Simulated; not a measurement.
Effect of biaxial strain −2.40 %, plane normal [001], relaxed out of plane on MoTe2

Base system: MoTe₂ (space group P6_3/mmc, No. 194; a = 3.497 Å, c = 13.696 Å; layered, stacked along the Cartesian z axis). Axes: x lies along a and z along c of the hexagonal cell.

Perturbation: compressive biaxial strain of 2.40 % in the plane normal to [001], as in epitaxy on a mismatched substrate; the out-of-plane cell vector and the atoms relax.

Level of theory: DFT with PBE-D3(BJ), PAW potentials and a 420 eV plane-wave cutoff, no spin-orbit coupling. k-mesh 11×11×3 (Γ-centred); smearing 0.05 eV (Fermi–Dirac).

The volume per atom shrinks by 0.89 Å³, from 24.17 Å³ to 23.28 Å³ and the space group stays P6_3/mmc (No. 194). The pressure (mean of the normal stresses, compression positive) goes from zero to 2.77 GPa and the band gap decreases by 0.077 eV (0.60 eV → 0.53 eV). The gap character becomes indirect, M → K–Γ (44 % along) (base: indirect, Γ → K–Γ (44 % along)) and the out-of-plane strain is +1.12 %. The ratio −ε⊥/ε∥ amounts to 0.47 and the mean in-plane stress (compression positive) is +4.1 GPa.

Final structure (turned so that z lies along the plane normal):

```
MoTe2
1.0
    3.41272     0.00000     0.00000
    1.70636     2.95550     0.00000
    0.00000     0.00000    13.84957
Te Mo
4 2
Cartesian
  3.41272   1.97033   5.31269
  1.70636   0.98517  12.23747
  1.70636   0.98517   8.53688
  3.41272   1.97033   1.61210
  3.41272   1.97033  10.38718
  1.70636   0.98517   3.46239
```

Spin-orbit coupling, missing from the scalar runs, can matter with Te. No phonon test of stability was made. The D3 term's C6 switches between coordination references near this geometry, which can add small steps to energies.
